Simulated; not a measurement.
The parent structure is SrTiO3 in the cubic perovskite structure (space group Pm-3m, No. 221).

```
SrTiO3
1.0
    3.93649     0.00000     0.00000
    0.00000     3.93649     0.00000
    0.00000     0.00000     3.93649
Sr Ti O
1 1 3
Direct
  0.00000   0.00000   0.00000
  0.50000   0.50000   0.50000
  0.00000   0.50000   0.50000
  0.50000   0.50000   0.00000
  0.50000   0.00000   0.50000
```

Calculations: PBE (PAW; 420 eV plane waves; scalar-relativistic without spin-orbit coupling), earlier PAW set.

Before the change:

| Property | Value |
|---|---|
| Smallest direct gap | 2.20 eV |

Now apply this change: every lattice vector is shortened by 0.72 %; the atoms relax in the strained cell.

Q: Estimate the mean deformation potential ΔEg/Δln V of the fundamental gap (indirect, from R to Γ) and the effect on the smallest direct gap (at Γ).

A: The mean deformation potential ΔEg/Δln V of the indirect gap amounts to -1.9 eV; the smallest direct gap increases by 0.03 eV to 2.23 eV.

Stability against distortions was not tested. All final runs are without spin polarisation. Many cubic perovskites are stable only at high temperature; tilts and polar distortions were not tested.
